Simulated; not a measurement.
Consider the following.

```xyz
10
Lattice="2.5394 1.4661 4.6396 -2.5394 1.4661 4.6396 0.0000 -2.9322 4.6396" Properties=species:S:1:pos:R:3 pbc="T T T"
O     -0.9990     1.4661     8.1193
O     -0.7702    -1.5982     8.1193
O      1.7692     0.1321     8.1193
O      0.9990    -1.4661     5.7995
O      0.7702     1.5982     5.7995
O     -1.7692    -0.1321     5.7995
V      0.0000     0.0000     4.8906
V      0.0000     0.0000     2.0689
V      0.0000     0.0000     9.0283
V      0.0000     0.0000    11.8500
```

The cell was relaxed by PBE-D3(BJ); by PBEsol+U it stands under a pressure of -3.5 GPa.

Signs of the converged moments (0: under 0.4 μB), in the order of the atoms: 0 0 0 0 0 0 + + + +.

Imposed collinear ferromagnetic reference state. Couplings at constrained moments on a 6×6×6 mesh, U_eff V 3.25 eV. Fermi-Dirac width 0.05 eV. Tables hold the largest couplings alone.

The couplings belong to E = −Σ(i≠j) J_ij e_i·e_j (unit vectors, each pair twice).

### Question
Compute, with PBEsol+U, the site moments and the largest exchange couplings.

### Answer
Moments (μB, in spheres of 0.41 times each site's shortest bond): V7 1.57, V8 1.57, V9 1.57, V10 1.57.

| site | partner | distance (Å) | neighbours | J (meV) |
|---|---|---|---|---|
| V7 | V8 | 2.82 | 1 | 1.18 |
| V9 | V10 | 2.82 | 1 | 1.18 |
| V7 | V8 | 3.45 | 3 | 1.38 |
| V9 | V10 | 3.45 | 3 | 1.38 |
| V7 | V10 | 3.74 | 6 | 1.82 |
| V8 | V9 | 3.74 | 6 | 1.82 |

### Question
Is this order stable, and what ordering temperature do its couplings give?

### Answer
The imposed order is stable against small rotations, though it was not shown to be the lowest; its couplings give 59 K (Tyablikov) and 94 K (mean field) for classical moments.
